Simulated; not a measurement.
Perfect supercell of fcc Ir. Calculation: r2SCAN on PBE geometries, PAW (plane waves to 500 eV).

The input as run:

Input:
```yaml
crystal:
  lattice:
    - [3.87098299, 0.0, 0.0]
    - [0.0, 3.87098299, 0.0]
    - [0.0, 0.0, 3.87098299]
  atoms:
    - { symbol: Ir, position: [0.0, 0.0, 0.0] }
    - { symbol: Ir, position: [0.0, 0.5, 0.5] }
    - { symbol: Ir, position: [0.5, 0.0, 0.5] }
    - { symbol: Ir, position: [0.5, 0.5, 0.0] }
  supercell: [2, 2, 2]
basis:
  ecutwfc: 500
  ecutrho_ratio: 4
  xc_grid: 2
kpoints:
  mp_grid: { grid: [6, 6, 6], shift: [0.5, 0.5, 0.5] }
hamiltonian:
  xc: r2scan
  dispersion: none
  pseudopotentials: { kind: paw }
scf:
  n_extra_bands: 64
  occupations: { method: fermi_dirac, width: 0.05 }
checkpoint:
  write: host.twin.run
  write_every: 1000
output:
  forces: true
  eigenvalues: true
  eigenstates:
    kpoints:
      - [0.0, 0.0, 0.0]
    e_range: [-1.0, 1.0]
    localisation: true
```

Program output, shortened and rounded:

```
WARN dft: RAYON_NUM_THREADS=8 ignored (pool sized by the plan → 8); use --threads N
Pseudopotentials: kind: paw
Pseudopotential: Ir, paw, valence charge 17
Functional definition: r2SCAN
Crystal: 32 atoms, lattice volume = 464.038 Å³
Basis set: ecut = 500 eV, 11753 PW (Γ), exchange–correlation on 120×120×120 points (8 copies of the dense FFT grid, shifted against one another)
Bands: 336, of which v1, the nominal top of the filled ones, is band 272 counted from 1 (271 counted from 0)
Symmetry: 1536 space group operations
Space group: Fm-3m (ITA 225), of the structure as read, at distance tolerance 7.7e-5 Å
k-points: 10 of 216
PAW frozen core: Ir, regenerated for the run's functional
Initial density: superposition of atomic densities (neutral atoms: chi_scale 0, normalization atom), corrected by the library's trained network
Initial wavefunctions: pseudopotential atomic-orbital guess
Eigensolver: davidson
Functional: x = r2scan, c = r2scan; τ floored in thin density (d = 2e-4 eV/Å³)
SCF iter   1: F=—  HF=-382358.176030 eV  |F-HF|=—  |Δ(HF+E_count)|=         —  Δρ=1.10e-2  dr2=2.45e-1  dr2_τ=1.10e0  ethr=1.77e-3  ⟨swp⟩=5.0  Hψ=11100  notcnv=0  defer=248
all-band conjugate gradients solve this SCF's bands
preconditioner: auto → Kerker (q_TF=auto, 2.802 Å⁻¹)
SCF iter   2: F=—  HF=-382358.990210 eV  |F-HF|=—  |Δ(HF+E_count)|=   8.14e-1  Δρ=6.70e-3  dr2=9.20e-2  dr2_τ=1.17e-2  ethr=4.50e-5  ⟨swp⟩=2.1  Hψ=5652  notcnv=0  defer=301
SCF iter   3: F=—  HF=-382359.005331 eV  |F-HF|=—  |Δ(HF+E_count)|=   1.51e-2  Δρ=9.05e-4  dr2=2.19e-3  dr2_τ=9.08e-4  ethr=1.69e-5  ⟨swp⟩=2.0  Hψ=4838  notcnv=0  defer=301
SCF iter   4: F=—  HF=-382359.005503 eV  |F-HF|=—  |Δ(HF+E_count)|=   1.72e-4  Δρ=3.61e-4  dr2=4.45e-4  dr2_τ=5.20e-5  ethr=4.02e-7  ⟨swp⟩=3.0  Hψ=6375  notcnv=0  defer=301
SCF iter   5: F=—  HF=-382359.005592 eV  |F-HF|=—  |Δ(HF+E_count)|=   8.86e-5  Δρ=1.87e-4  dr2=1.31e-4  dr2_τ=5.84e-6  ethr=8.19e-8  ⟨swp⟩=2.0  Hψ=4217  notcnv=0  defer=301
SCF iter   6: F=—  HF=-382359.004855 eV  |F-HF|=—  |Δ(HF+E_count)|=   7.36e-4  Δρ=7.26e-5  dr2=1.85e-5  dr2_τ=1.03e-6  ethr=2.40e-8  ⟨swp⟩=2.0  Hψ=4502  notcnv=0  defer=301
SCF iter   7: F=—  HF=-382359.004055 eV  |F-HF|=—  |Δ(HF+E_count)|=   8.01e-4  Δρ=5.25e-6  dr2=5.09e-8  dr2_τ=5.73e-9  ethr=1.84e-11  ⟨swp⟩=8.1  Hψ=15923  notcnv=0
SCF iter   8: F=-382359.004055 eV  HF=-382359.004055 eV  |F-HF|=2.39e-9  |Δ(HF+E_count)|=   1.44e-7  Δρ=8.44e-7  dr2=8.42e-10  dr2_τ=5.47e-10  ethr=9.36e-12  ⟨swp⟩=2.0  Hψ=9673  notcnv=0
SCF 1 converged in 8 iterations: F = -382359.004055 eV  dr2 = 8.42e-10
NSCF: frozen V_eff on 1 k-points
SCF converged after 8 iterations
Free energy (F): -382359.004055 eV
Harris-Foulkes:  -382359.004055 eV  (|F-HF|=2.39e-9)
Internal energy: -382358.737029 eV  (E = F + TS)
E sigma→0 (E₀):  -382358.870542 eV
Entropy (-TS):   -0.267026 eV (-8.345 meV/atom)
Fermi energy:    24.790370 eV
--- Per-component energies (eV) ---
  E_band       = -3588.269630
  E_kinetic    = 19922.845252
  E_local      = -35028.938195  (includes V_loc(G=0)·N_el)
  E_nonlocal   = 2364.092215
  E_hartree    = 13408.133146
  E_xc         = -8163.857962
  E_vxc        = -10658.136801  (∫ρ·V_xc dr)
  E_paw        = -295987.626682  (= ΣΔE_a)
  E_vpaw       = -7666.397665  (= ΣTr[D̂ρ^β])
  E_aug_tail   = -0.000196  (compensation charges beyond the density's cutoff)
  E_vtau       = 662.002464  (kinetic-family band-sum trace: ∫τ·v_τ [+ j·A + Jᵃ·Aᵃ] dr)
  E_ewald      = -78863.244016
  E_core_change = -10.140593  (= ΣΔE_core)
  E_smearing   = -0.267026  (= −TS)
  E_closure    = 0.000000  (closes the sum)
  Σ components = -382359.004055   (vs F -382359.004055, Δ=0.00e0)
  [band-id]    e_kinetic+e_local+e_nonlocal+2·e_hartree+e_vxc+e_vpaw+e_augmentation_tail+e_vtau = -3588.266632   (vs E_band -3588.269630, Δ=3.00e-3)
--- Forces (eV/Å), atoms counted from 1 ---
  atom   1  Ir     0.00000000    -0.00000000    -0.00000000
  atom   2  Ir     0.00000000    -0.00000000     0.00000000
  atom   3  Ir     0.00000000     0.00000000    -0.00000000
  atom   4  Ir    -0.00000000    -0.00000000     0.00000000
  atom   5  Ir     0.00000000    -0.00000000     0.00000000
  atom   6  Ir     0.00000000     0.00000000    -0.00000000
  atom   7  Ir     0.00000000     0.00000000     0.00000000
  atom   8  Ir    -0.00000000     0.00000000     0.00000000
  atom   9  Ir     0.00000000     0.00000000    -0.00000000
  atom  10  Ir     0.00000000     0.00000000    -0.00000000
  atom  11  Ir     0.00000000    -0.00000000     0.00000000
  atom  12  Ir     0.00000000    -0.00000000    -0.00000000
  atom  13  Ir    -0.00000000    -0.00000000     0.00000000
  atom  14  Ir    -0.00000000     0.00000000    -0.00000000
  atom  15  Ir     0.00000000    -0.00000000     0.00000000
  atom  16  Ir     0.00000000     0.00000000     0.00000000
  atom  17  Ir     0.00000000    -0.00000000     0.00000000
  atom  18  Ir    -0.00000000     0.00000000     0.00000000
  atom  19  Ir     0.00000000    -0.00000000    -0.00000000
  atom  20  Ir     0.00000000    -0.00000000    -0.00000000
  atom  21  Ir     0.00000000     0.00000000     0.00000000
  atom  22  Ir    -0.00000000    -0.00000000     0.00000000
  atom  23  Ir     0.00000000    -0.00000000    -0.00000000
  atom  24  Ir     0.00000000     0.00000000     0.00000000
  atom  25  Ir     0.00000000    -0.00000000     0.00000000
  atom  26  Ir     0.00000000     0.00000000     0.00000000
  atom  27  Ir    -0.00000000     0.00000000    -0.00000000
  atom  28  Ir     0.00000000    -0.00000000     0.00000000
  atom  29  Ir    -0.00000000    -0.00000000     0.00000000
  atom  30  Ir     0.00000000     0.00000000    -0.00000000
  atom  31  Ir    -0.00000000     0.00000000     0.00000000
  atom  32  Ir    -0.00000000     0.00000000     0.00000000
  max |Σ_I F_I| component: 3.62e-26 eV/Å
--- Band table (eV; the first three rows and the last of 10) ---
  k-point 0: bands = [bands 261 to 282 of 336] ["23.6117", "23.6117", "23.6117", "23.7493", "23.7493", "23.7493", "23.8486", "23.8802", "23.8802", "23.8802", "24.3942", "24.3942", "24.3942", "24.6846", "24.6846", "24.6846", "25.4569", "25.4569", "25.4569", "25.5094", "25.5094", "25.5094"]
  k-point 1: bands = [bands 261 to 282 of 336] ["23.7032", "23.8419", "24.0784", "24.0784", "24.1266", "24.1467", "24.1488", "24.1488", "24.2862", "24.2942", "24.2942", "24.3831", "24.3831", "24.5497", "24.5497", "24.9174", "24.9402", "24.9402", "24.9844", "25.2441", "25.2441", "25.3045"]
  k-point 2: bands = [bands 261 to 282 of 336] ["23.8955", "23.9695", "24.1059", "24.1059", "24.2885", "24.4923", "24.6418", "24.6418", "24.7476", "24.7476", "24.7541", "24.7541", "24.7934", "24.8141", "24.8141", "24.8456", "24.9497", "24.9680", "24.9680", "25.0430", "25.1613", "25.1613"]
  k-point 9: bands = [bands 261 to 282 of 336] ["23.5006", "23.5669", "23.5669", "23.5669", "23.9326", "23.9326", "23.9326", "24.1257", "24.1257", "24.2186", "24.2186", "24.2186", "25.6803", "25.6803", "25.6803", "25.7358", "25.7358", "25.7358", "25.7358", "25.7358", "25.7358", "25.7616"]
```
